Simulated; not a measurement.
Base system: MgSe in the rock salt structure (space group Fm-3m, No. 225; a = 5.450 Å). Axes: x, y, z lie along the cube axes.

Calculations: Kohn–Sham DFT with the PBEsol functional, run with PAW and 420 eV plane waves, scalar-relativistic without spin-orbit coupling.

For the base:

- Shortest interatomic distance = 2.725 Å

It is then changed as follows: compressive biaxial strain of 2.08 % in the plane normal to [111], as in epitaxy on a mismatched substrate; the out-of-plane cell vector and the atoms relax.

**Question.** How does this affect the ratio −ε⊥/ε∥?

**Answer.** The ratio −ε⊥/ε∥ amounts to 0.60.

**Question.** Estimate the effect on the shortest interatomic distance.

**Answer.** The shortest interatomic distance decreases by 0.026 Å (2.725 Å → 2.699 Å).

Stability against distortions was not tested.
